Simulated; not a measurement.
Results of PBE-D3(BJ) (PAW) for PbI2 (P3m1, No. 156).

Estimate the interlayer binding energy, layer repeat distance and gap between the layers that the calculation returns.


* **interlayer binding energy**: 12.5 meV/Å²
* **layer repeat distance**: 6.997 Å
* **gap between the layers**: 3.215 Å

Note: a polar monolayer was run without dipole correction.

Spin–orbit coupling is not included; it can shift volumes and moduli of such heavy elements.

Static lattice: no zero-point or thermal effects.

It cost very roughly 15 core-minutes of CPU time.
